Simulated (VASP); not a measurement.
# SiC: transverse stress against strain

SiC (wurtzite, P6_3mc, 10.356 Å³/atom and stress up to 0.26 GPa in the relaxed cell, c along z) under a strain ε along a direction in the basal plane (axis x), the other axes held. PBEsol in VASP (plane waves, PAW), 600 eV, 12×12×6 Γ-centred mesh, Gaussian smearing 0.05 eV; ions are relaxed, or left where forces stay under 0.02 eV/Å, within the symmetry of each cell. Stress is positive for a compressed cell.

Here s stands for strain and y for stress zz.

```csv
strain (%),stress zz (GPa)
-1.50,0.59
-1.00,0.29
-0.50,0.01
0.00,-0.26
0.50,-0.55
1.00,-0.81
1.50,-1.09
3.00,?
```

**Question.** Using a straight line, estimate the missing y at s = 3.00 from the other rows, showing the fit.

**Answer.** Means: s 0, y -0.260. About the means, the sum of products is -3.9000 and the sum of squares of s is 7.0000; the slope is their ratio. Least squares gives y = -0.260 - 0.5571·s. Residuals (row less fit): 0.014, -0.007, -0.009, 0.000, -0.011, 0.007, 0.006; standard error 0.010 (degrees of freedom: 5). The slope gives the elastic constant C13 = 55.7 ± 0.4 GPa (± standard error of the fit, which holds the terms cut off). At the withheld row, y = -0.260 - 0.5571 × 3.0 = -1.931 GPa. The calculation gives -1.84 GPa, 0.091 GPa above the prediction (3.7 % of the range of y in the table). The row lies outside the fitted rows, so this is an extrapolation. From the scatter of the fitted rows alone, a prediction at this place has a standard error of 0.016 GPa, so the miss is 5.7 times that.

A polynomial of degree 2 through the 12 other runs of the series gives -1.85 there, so most of the miss is curvature that the fit leaves out. SiC is here the rare 2H polytype. Rows are the converged runs of the series near zero and its far end, less any whose ions stayed unrelaxed beside relaxed ones; series whose fitted rows scatter by over a few per cent of the range, as at a crossing or softening among them, aren't shown in this form. Most that stay on the fit to the last digits aren't either.
